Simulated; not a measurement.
# Pulling apart wurtzite CdSe on a (10-10) plane

A periodic column of 16 atoms of wurtzite CdSe on a (10-10) plane, 15.2 Å high with a cross-section of 31.36 Å², is opened rigidly by δ between two planes (CdSe and CdSe) that lie 2.53 Å apart in the crystal; no atom relaxes. E is the energy per area over the closed crystal. It reaches 0.95 J/m² at δ = 3.5 Å and 0.965 J/m² at 7 Å, which is taken as W, the work of separation into unrelaxed faces. Rose's binding relation, made for metals, has E = W·[1 - (1 + t)·exp(-t)] with t = δ/λ, so each row gives a t, and t should be a line through zero in δ. At large t a small error in W moves t much: 1 % in W is about 0.05 at t = 3. The numbers are results of PBE (plane waves to 420 eV, PAW), not measurements. All rows share a 6×4×2 k mesh and Fermi-Dirac smearing of 0.05 eV (energies taken to zero smearing), without spin polarisation or spin-orbit coupling.

```
δ (Å)     t  E (J/m²)
-----  ----  --------
0.30   0.59     0.116
0.45   0.89     0.216
0.60   1.19     0.321
0.80   1.58     0.452
1.00   1.97     0.565
1.70      ?         ?
```

Taking a straight line for t over the 5 complete rows: With u = δ - 0.63, the rows have u = -0.33000, -0.18000, -0.03000, 0.17000, 0.37000. Means: u 0, t 1.244. About the means, the sum of products is 0.60690 and the sum of squares of u is 0.30800; the slope is their ratio. Least squares gives t = 1.244 + 1.970·u. Residuals (row less fit): -0.004, 0.001, 0.005, 0.001, -0.003; standard error 0.004 (degrees of freedom: 3). The slope gives λ = 0.51 Å, and the line's value at δ = 0 is 0.00, where the relation has zero. The relation's largest opening stress is W/(e·λ) = 0.965/(2.718 × 0.51) × 10 = 7 GPa; the steepest step between computed openings has 7 GPa.

### Question
Predict the withheld t at δ = 1.70 from the fit, and compare with the calculation.

### Answer
u = 1.07000, so t = 1.244 + 1.970 × 1.07000 = 3.352. The calculation gives 3.27, 0.082 below the prediction (3.1 % of the range of t in the table). The row lies outside the fitted rows, so this is an extrapolation.

 Openings of 0.15, 1.3, 2.2 and 2.8 Å were run too and aren't shown. Only series are tabulated where E rises all the way to W of 0.6 J/m² or more and the shown t lie near a line through zero, so the table doesn't show how often the relation holds.

In energy, the predicted t means E = 0.965 × [1 - (1 + 3.35)·exp(-3.35)] = 0.82 J/m², against 0.81 J/m² from the run.

Each row is one calculation, so residuals can be the form's limits or numerical noise.
